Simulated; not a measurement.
FeS2: pressure series

The parent structure is FeS₂ (space group Pa-3, No. 205; a = 5.4035 Å; non-magnetic).

Cell and atoms are relaxed at each pressure.

Calculations: plane-wave PAW DFT at the PBE level (unnamed code 420 eV), no spin-orbit coupling, earlier PAW set.

| P (GPa) | V (Å³/atom) |
|---|---|
| -1.99 | 13.321 |
| -0.99 | 13.232 |
| 0.30 | 13.122 |
| 0.70 | 13.089 |
| 1.50 | 13.025 |
| 3.01 | 12.908 |
| 5.01 | 12.762 |
| 7.52 | 12.591 |
| 10.01 | 12.433 |

A third-order Birch–Murnaghan fit to these points gives V₀ = 13.15 Å³/atom, B₀ = 157 GPa and B₀′ = 4.8. At pressure 10 GPa the volume is 94.6 % of V₀.

Between the base and pressure 10 GPa the gap moves from 0.39 eV to 0.32 eV, a mean slope of -6.3 meV/GPa.

Load acts through the strain it causes; cell and atoms are relaxed under it. Whether these cells are dynamically stable was not tested. No other phases were tried under pressure. Seeded moments were not kept for the base. The final runs are not spin-polarised.
